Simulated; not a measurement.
GeTe (model structure, started from the rocksalt type, Fm-3m, No. 225, 2 atoms in the cell) was calculated with HSE06 (plane waves, PAW).

Run with plane-wave cutoff 500 eV, 8×8×8 k mesh, Fermi–Dirac smearing 0.05 eV, scalar-relativistic PAW data made under PBE.

Cell (relaxed with r²SCAN):

```yaml
crystal:
  lattice:
    - [0.00000, 2.98539, 2.98539]
    - [2.98539, 0.00000, 2.98539]
    - [2.98539, 2.98539, 0.00000]
  atoms:
    - { symbol: Te, position: [0.00000, 0.00000, 0.00000] }
    - { symbol: Ge, position: [0.50000, 0.50000, 0.50000] }
```

**Question.** Estimate the band gap that the calculation returns.

**Answer.** 
- band gap = 0.48 eV (on the SCF k mesh)

Note: exact exchange on metals is sensitive to the k mesh and can open a false gap; the relaxation could raise the start's symmetry but not lower it, so the cell can be a saddle point; cell and atoms aren't relaxed at this level (pressure -0.2 GPa).

Spin–orbit coupling is not included; with these elements it can move the gap by several tenths of an eV or more.

Static lattice: no zero-point or thermal effects.

Computing time: roughly 4 core-minutes.

A model structure was made by putting elements into a prototype or built by hand; it is no filed structure, need not be a known phase, and can be a saddle point held by its symmetry.

The program is a first-principles code.
